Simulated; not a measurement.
Dislocation cores: KCl (rock salt), {110} screw dipole

Computed with PBE (plane waves to 420 eV, PAW).

Two lines of opposite Burgers vector (4.511 Å) along the third cell vector, in a periodic array with alternating signs; 48 atoms, 1 lattice period(s) along the line, lines started 12.760 Å apart from the isotropic elastic field, cell sheared by the plastic strain and held. Neutral cell; one period admits no reconstruction along the line. Start: start 0.03 of the period along x. k-points: Γ-centred 1×1×5 mesh; occupations: Fermi-Dirac, 0.050 eV; spin polarisation not allowed. Scalar-relativistic, no spin-orbit coupling.

The search over starts was small; the energy is an upper bound for this cell.

* **energy over the perfect cell per length of line (core and elastic energy of this array)**: 0.171 eV/Å
* **distance between the nearest two lines after relaxation**: 12.8 Å
* **pressure of the held cell**: 0.51 GPa
* **place of the lines against their start**: within 1.6 Å
* **number of neighbours within 3.655 Å**: 5 for 12 atoms, 6 for 36 atoms
* **mean Cl-K distance (least to greatest)**: 3.162 Å (2.950 to 3.512)
* **Kohn-Sham gap of the cell on its k-mesh**: 4.84 eV
* **weight of the highest filled level on the atoms near the cores**: 0.72
* **weight of the lowest empty level on the atoms near the cores**: 0.42
